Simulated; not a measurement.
Consider BeTe in the zinc blende structure (space group F-43m, No. 216).

```
CELL_PARAMETERS angstrom
      0.00000     2.77712     2.77712
      2.77712     0.00000     2.77712
      2.77712     2.77712     0.00000
ATOMIC_POSITIONS crystal
  Be 0.00000 0.00000 0.00000
  Te 0.25000 0.25000 0.25000
```

The values are results of an electronic-structure code, LDA, PAW, cutoff 420 eV, spin-orbit coupling left out, not measurements.

Base values:

- Hole mass: 0.20, 0.32, 0.32 mₑ (at Γ)
- Smallest direct gap: 3.59 eV
- Shortest interatomic distance: 240.5 pm

One thing is altered: cell and atoms relaxed at a pressure of 2.1 GPa.

Task: Estimate the effect on the hole mass, mean gap deformation potential ΔEg/Δln V (of the indirect gap from Γ to X), smallest direct gap and shortest interatomic distance.

Result: The hole mass (degenerate bands, along [100]) becomes 0.21, 0.31, 0.31 mₑ (at Γ) (base: 0.20, 0.32, 0.32 mₑ (at Γ)); the mean gap deformation potential ΔEg/Δln V amounts to +2.5 eV for the indirect gap from Γ to X, which shrinks from 1.79 eV to 1.71 eV; the smallest direct gap shrinks by 0.03 eV, from 3.59 eV to 3.56 eV; the shortest interatomic distance shrinks by 2.4 pm to 238.1 pm.

With Te present, leaving out spin-orbit coupling can change the band edges. Load acts through the strain it causes; cell and atoms are relaxed under it. Effective masses come from finite differences of ±0.01 Å⁻¹. Stability against distortions was not tested.
